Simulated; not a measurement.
Response to strain in Ti

Base system: Ti (space group P6/mmm, No. 191; a = 4.581 Å, c = 2.832 Å; a cell from a computed database, its experimental status unchecked; relaxed with 0.1 eV smearing). Axes: x lies along a and z along c of the hexagonal cell.

Strains are applied to the cell and any free atomic positions relax; under biaxial strain the out-of-plane vector relaxes too; under stress the whole cell relaxes.

Computed with PBE/PAW, no spin-orbit coupling, earlier PAW set.

Notes on the quantities. energy relative to the base: free energy F; pressure: mean of the normal stresses, compression positive.

```csv
variant,energy relative to the base,pressure,volume per atom,space group
base,0 meV/atom,0.0 GPa,17.16 Å³,P6/mmm (No. 191)
"biaxial strain −3.15 %, plane normal [001], relaxed out of plane",–,5.9 GPa,16.34 Å³,P6/mmm (No. 191)
"biaxial strain +2.05 %, plane normal [001], relaxed out of plane",–,-3.2 GPa,17.71 Å³,P6/mmm (No. 191)
isotropic strain −0.45 %,+1.1 meV/atom,1.5 GPa,16.93 Å³,P6/mmm (No. 191)
isotropic strain +2.30 %,+27 meV/atom,-6.7 GPa,18.37 Å³,P6/mmm (No. 191)
uniaxial strain ε_yy = −2.85 %,+8.8 meV/atom,3.4 GPa,16.67 Å³,Cmmm (No. 65)
uniaxial strain ε_yy = +1.98 %,+3.9 meV/atom,-2.1 GPa,17.50 Å³,Cmmm (No. 65)
uniaxial strain ε_yy = +2.79 %,+7.7 meV/atom,-2.8 GPa,17.64 Å³,Cmmm (No. 65)
"uniaxial stress, 2 GPa compression along z",+0.9 meV/atom,–,17.06 Å³,P6/mmm (No. 191)
tensor shear ε_xz = −1.64 %,+3.0 meV/atom,0.0 GPa,17.15 Å³,C2/m (No. 12)
```

Beyond what the load breaks, stability against distortions was not tested. All final runs are without spin polarisation. This is not the structure that Ti has at room temperature and ambient pressure.
